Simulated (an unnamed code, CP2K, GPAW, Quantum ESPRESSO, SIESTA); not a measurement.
InCuS₂ (I-42d, 8 atoms in the cell) computed with different codes at matched settings

Self-consistent single point.

```xyz
8
Lattice="-2.8118 2.8118 5.6671 2.8118 -2.8118 5.6671 2.8118 2.8118 -5.6671" Properties=species:S:1:pos:R:3 pbc="T T T"
In     0.0000     0.0000     5.6671
In     2.8118     0.0000     2.8336
Cu     0.0000     2.8118     2.8336
Cu     0.0000     0.0000     0.0000
S      1.5679     1.4059     7.0839
S      4.2177     1.2439    -1.4168
S      1.2439     1.4059     1.4168
S     -1.4059     1.5679     4.2503
```

Shared settings, as the unnamed code writes them: kpoints.mp_grid.grid = 4 4 4; scf.occupations.method = gaussian; scf.occupations.width = 0.136 eV. Potentials and cutoffs stand in the table.

```tsv
code	model	pressure (GPa)	largest force (eV/Å)	cutoff
GPAW	PBEsol, GPAW PAW datasets PBEsol (made by gpaw-setup)	-4.69	0.029	800 eV
SIESTA	GGA PBEsol, numerical atomic orbitals DZP, PseudoDojo PBEsol standard norm-conserving potentials (rewritten from UPF to PSML)	-5.18	0.109	grid 400 Ry
Quantum ESPRESSO	PBEsol, PSlibrary PAW (PBE) pseudopotentials	-5.33	0.088	50 Ry
CP2K	PBEsol, GPW, DZVP-MOLOPT-SR-GTH basis, GTH-PBE potentials (GTH_POTENTIALS)	-3.97	0.091	grid 600 Ry
unnamed code	PBEsol, PAW files made with PBE	-4.78	0.061	420 eV
```

No clean gap comes from GPAW, SIESTA, Quantum ESPRESSO, CP2K and the unnamed code: levels at the Fermi energy touch, overlap or are partly filled at this smearing.

On the unnamed code's run: spin polarisation is off.

The spread over the programs that give each value: pressure within 1.36 GPa; largest force within 0.080 eV/Å.

SIESTA and CP2K use small atom-centred bases, whose incompleteness enters pressures, forces and empty levels differently from a plane-wave cutoff. The unnamed code's pressure is given at a fixed set of plane waves, as the other plane-wave codes print theirs; with its correction for the finite basis it is -4.74 GPa. In the force vectors, GPAW (by 0.091) lies more than 0.08 eV/Å from the median of the plane-wave programs.

The starting cell comes from a database of computed structures (which also holds hypothetical and non-ambient phases and stackings), without a prior relaxation at this level. Its lattice was rescaled by a random factor within 2.5 % of one.

Keys are those of the unnamed code.
